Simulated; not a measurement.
**Response to strain in Ti**

Start from Ti in the hcp (Mg type) structure (space group P6_3/mmc, No. 194; a = 2.902 Å, c = 4.593 Å; relaxed with 0.1 eV smearing). Axes: x lies along a and z along c of the hexagonal cell.

Strains are applied to the cell and any free atomic positions relax.

The values are results of PBEsol (PAW, scalar-relativistic without spin-orbit coupling), not measurements.

Candidates:
(a) uniaxial strain ε_zz = −1.00 %
(b) uniaxial strain ε_zz = −1.50 %
(c) uniaxial strain ε_zz = +0.50 %
(d) uniaxial strain ε_zz = +3.00 %
(e) uniaxial strain ε_zz = +2.50 %

Notes on the quantities. energy relative to the base: free energy F.

Q: Order them by energy relative to the base, lowest first.

A: (c) uniaxial strain ε_zz = +0.50 % (+0.3 meV/atom), (a) uniaxial strain ε_zz = −1.00 % (+1.1 meV/atom), (b) uniaxial strain ε_zz = −1.50 % (+2.4 meV/atom), (e) uniaxial strain ε_zz = +2.50 % (+6.2 meV/atom), (d) uniaxial strain ε_zz = +3.00 % (+8.8 meV/atom)

No phonon test of stability was made. All final runs are without spin polarisation.
